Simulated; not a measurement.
The reference is RbCl in the rock salt structure (space group Fm-3m, No. 225; a = 6.698 Å).

(Cell as relaxed with PBE.)

Levels (PAW): PBE (420 eV, no SOC); r2SCAN (500 eV, spin-orbit coupling left out).

Each level relaxes its own structure.

| base | PBE | r2SCAN |
|---|---|---|
| volume per atom | 37.56 Å³ | 36.16 Å³ |
| lattice parameter a | 6.698 Å | 6.614 Å |
| band gap | 4.84 eV | 5.55 eV |

Perturbation: a hydrostatic pressure of 50 GPa.

```csv
quantity,PBE,r2SCAN
shift of the gap caused by the change,-0.96 eV,-1.22 eV
shortest interatomic distance,2.681 Å,2.685 Å
```

PBE's shift of the gap caused by the change lies 0.26 eV above r2SCAN's; PBE's shortest interatomic distance lies 0.004 Å below r2SCAN's (0.2 %). Neither level is exact; r2SCAN is the comparison here, not a measurement.

Load acts through the strain it causes; cell and atoms are relaxed under it. Whether these cells are dynamically stable was not tested. The rock salt structure was kept under load, though real RbCl changes to the CsCl structure far below this pressure, so the compressed cell is hypothetical.
